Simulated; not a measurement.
Bader charge (e) of the atoms of the slab's upper half, from the top down, for the (111) surface of fcc Au, clean 1x1 (bottom of the slab: a bare face, its two planes held).

Calculation: PBE (plane waves to 420 eV, PAW).

Slab: 6 atoms, 12.0 Å thick at the start with caps and adatoms (thin: gaps and levels are the slab's own); k 15x15x1, smearing 0.1 eV, dipole-corrected; 2 atoms held, the rest relaxed; held to the start's symmetry, so lower structures may exist; no spin, no spin-orbit, no U.

Q: The atoms and their depths (Å) are Au6 0.00, Au5 2.43, Au4 4.82. Give the Bader charge (e) of each.

A: Au6 -0.03, Au5 0.02, Au4 0.01.
